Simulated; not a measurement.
Results of PBEsol (plane waves, PAW) for AlB2-type AlB₂.

Run with plane-wave cutoff 520 eV, 24×24×20 k mesh (along the axes of the cell as run), Fermi–Dirac smearing of the program's default width, scalar-relativistic PAW data made under PBE.

Computed at the level's own relaxed cell.

Hill averages of the elastic tensor: K = 190.1 GPa, G = 121.7 GPa. The crystal is strongly anisotropic: the Reuss and Voigt bounds on G are 84.8 and 158.6 GPa. Volume 8.468 Å³/atom, mean atomic mass 16.201 u.

Question: Work out the density, the sound velocities of a polycrystal and the elastic Debye temperature, and Pugh's ratio at this level.

Answer: ρ = 1.66054 × 16.201/8.468 = 3.177 g/cm³. v_l = √[(K + 4G/3)/ρ] = 10.531 km/s and v_t = √(G/ρ) = 6.189 km/s. The mean follows from 3/v_m³ = 1/v_l³ + 2/v_t³: v_m = 6.860 km/s. Θ_D = (ħ/k_B) v_m (6π²/V)^(1/3) = 76.38 K Å s/km × 6.860 × 1.9123 Å⁻¹ = 1002 K, counting all atoms of the cell. With bounds on G this far apart, the velocities, Θ_D and K/G are only rough estimates. K/G = 1.56, to be set beside Pugh's rough bound of 1.75 between brittle and ductile metals.
